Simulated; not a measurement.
Consider InAs in the zinc blende structure (space group F-43m, No. 216).

```
InAs
1.0
    0.00000     3.09316     3.09316
    3.09316     0.00000     3.09316
    3.09316     3.09316     0.00000
As In
1 1
Direct
  0.75000   0.75000   0.75000
  0.00000   0.00000   0.00000
```

Cartesian axes are those of the cell as printed.

Computed with PBE (plane waves to 420 eV, PAW, scalar-relativistic without spin-orbit coupling).

Strains are applied to the cell and any free atomic positions relax.

One change was made to it. Results:

The energy goes up by 25 meV/atom; the pressure goes from zero to 4.2 GPa.

Task: Name the change that was made.
A. tensor shear ε_xy = +0.96 %
B. uniaxial strain ε_xx = −0.96 %
C. isotropic strain −2.38 %

Result: C, isotropic strain −2.38 %. For comparison, the energy relative to the base in the other runs: tensor shear ε_xy = +0.96 % gives +1.1 meV/atom; uniaxial strain ε_xx = −0.96 % gives +0.6 meV/atom.

No phonon test of stability was made. The final runs are not spin-polarised. Gaps under 0.05 eV, about the width of the smearing, are given as zero.

The program is an electronic-structure code.
